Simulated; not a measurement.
Faces of hcp Y in 1x1 cells, as slabs relaxed from ideal cuts; for each face the lowest of the symmetric, stoichiometric cuts and spin starts that were computed. The slabs keep the symmetry of their cuts; real faces may buckle, or reconstruct in larger cells. No spin-orbit coupling, no Hubbard U.

Calculation: PBE (plane waves to 420 eV, PAW).

```tsv
face	cell area (Å²)	outermost plane spacing of the ideal cut (Å)	γ unrelaxed (J/m²)	γ relaxed (J/m²)	work function, top face (eV)
(0001)	11.59	2.84	1.01	1.00	(withheld)
(10-10)	20.76	1.06	1.00	0.97	3.26
(10-11)	23.77	0.46	1.01	0.99	3.16
(10-12)	31.11	0.70	1.06	1.03	2.88
(10-13)	40.49	0.27	1.10	(withheld)	2.93
(11-20)	35.96	1.83	1.05	1.02	2.96
(11-21)	37.78	0.87	1.17	(withheld)	2.95
(11-22)	42.78	1.54	1.12	1.08	3.01
(11-23)	50.01	0.66	1.14	1.10	2.92
(20-21)	43.11	0.25	1.03	0.99	3.19
(20-23)	54.15	0.20	1.05	1.00	2.96
(21-30)	54.93	0.40	1.07	1.03	3.03
(21-31)	56.14	0.20	1.12	1.07	2.95
(21-32)	59.62	0.37	1.14	1.09	3.00
(21-33)	65.00	0.17	1.11	1.07	3.05
(30-31)	63.35	0.52	1.03	0.99	3.20
(30-32)	66.45	0.99	1.03	0.99	3.17
(31-40)	74.85	0.59	1.06	1.02	3.08
```

Question: Some entries are withheld; supply them.

Answer: 
- (0001), work function, top face (eV): 3.35
- (10-13), γ relaxed (J/m²): 1.06
- (11-21), γ relaxed (J/m²): 1.12
